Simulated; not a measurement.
DFT, PBE, plane waves, the program's default PAW files: Pt(111) slab of 4 layers, 3x3, atoms displaced (Pt36), unrelaxed, 36 atoms. Basis and mesh were picked for this test and aren't claimed converged.

```yaml
cell: 8.32, 8.32, 20.80 Å; 90, 90, 60°
distance_to_the_nearest_atom: 2.66 to 2.76 Å
task: single point
k mesh: 4×4×1
hamiltonian.xc: pbe
kind_of_files: paw
scf.occupations.method: fermi_dirac
scf.occupations.width: 0.1 eV
output.forces: true
memory maximum (--max-ram): 200GiB
k-point pools (--kpoint-pools): 1
eigensolver slots (--slots): 1
accuracy: medium (default)
basis.precision: auto (default)
basis.xc_grid: 2 (default)
scf.eigensolver.kind: auto (default)
scf.mixing.algorithm: auto (default)
scf.mixing.preconditioner: auto (default)
scf.convergence.dr2_threshold: 1e-07 (default)
scf.lower_state_search: light (default)
k-points after symmetry: 10
bands_at_the_start: 389
electrons: 648
plane waves at Γ: 24405
cutoff (eV): 420
FFT grid: 60×60×144
symmetry_operations: 1
```

It runs on a single node (Arm Neoverse V2, 96 cores on 1 socket, no SMT, 1 L3 cache group).

Run on 88 threads, it takes 20 s from launch to exit:

```bash
OMP_NUM_THREADS=88 DFT_TIMINGS=1 dft run --backend cpu --threads 88 --kpoint-pools 1 --slots 1 --max-ram 200GiB --events-out run.ndjson --runs-dir run.runs --progress --plain run.yaml
```

From its output:

```
precision: basis.precision auto
Crystal: 36 atoms, lattice volume = 1247.937 Å³
Basis set: ecut = 420 eV, 24405 PW (Γ), exchange–correlation on 120×120×288 points (8 copies of the dense FFT grid, shifted against one another)
Bands: 389, of which v1, the nominal top of the filled ones, is band 324 counted from 1 (323 counted from 0)
Symmetry: 1 space group operations
k-points: 10 of 16 (time reversal used)
Initial density: superposition of atomic densities (neutral atoms: chi_scale 0, normalization atom), corrected by the library's trained network
Initial wavefunctions: pseudopotential atomic-orbital guess
Eigensolver: davidson (1 slots)
Real-arithmetic eigensolve: used at k-points that are their own negatives
Memory: 9.20 GiB modelled of 181.82 GiB budget (scf loop, 5 %)
Memory: 4.48 GiB modelled of 181.82 GiB budget (cold-start seed, 2 %)
Memory: 6.23 GiB modelled of 181.82 GiB budget (energy derivatives, 3 %)
all-band conjugate gradients solve this SCF's bands
preconditioner: auto → LDOS
...
── phase timings ───────────────────────
phase                  total
diag                 17.154s
density               0.636s
complement_search     0.507s
forces                0.441s
mixing                0.377s
potential             0.091s
energy                0.006s
xc_out                0.005s
energy_assemble       0.004s
fermi                 0.004s
paw_out               0.001s
hubbard               0.000s
efg                   0.000s
work_function         0.000s
charged_cell          0.000s
Σ                    19.226s
```

Wall times, medians of two to five repeats, each run alone on the node (launch to exit). Processes are pinned to neighbouring cores unless said otherwise. The build: release build for Arm (Neoverse V2), one process with threads; another build can shift the numbers. Scratch files lie in a memory file system.

Problem. Read the timing block: which change would cut the largest part, on the same cores and with the result kept within 1.0 meV/atom in energy, 10 meV/Å in forces (largest component)?

Solution. The largest part is band solves (diag), 87 % of the time. The iterations made 77275 applications of H to a band, on 10 k-points in 1 slot. One change that relieves it (others may too): going from --kpoint-pools 1, --slots 1 to --kpoint-pools auto (default), --slots auto (default), the fastest of the measured ones that keep the result: 20 s to 14 s (1.5× as fast). The largest move is in band solves (diag): 17 s to 11 s. The band solves carry the change: the iterations make 77275 against 77275 applications of H to a band, at 0.22 against 0.15 ms of diag time each. As resolved by the program: eigensolver slots 1 against 10. These two results differ by: energy equal as printed, forces (largest component) equal as printed. Others tried: --kpoint-pools 1, --slots 4 (15 s).

Keys are those of the program.
